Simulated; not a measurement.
Band gap of SnC (model structure, started from the zincblende type, F-43m, No. 216, 2 atoms in the cell) at the PBEsol cell as the share of exact exchange is varied in the screened HSE06 form (plane-wave PAW, no spin–orbit coupling; the standard share is 25 %).

```json
[
 {"exact exchange (%)": "10", "gap (eV)": "1.11"},
 {"exact exchange (%)": "20", "gap (eV)": "1.44"},
 {"exact exchange (%)": "35", "gap (eV)": "1.97"},
 {"exact exchange (%)": "50", "gap (eV)": "2.54"}
]
```

Where the gap is open it grows by about 0.36 eV for each 10 % of exact exchange.

A model structure was made by putting elements into a prototype or built by hand; it is no filed structure, need not be a known phase, and can be a saddle point held by its symmetry.
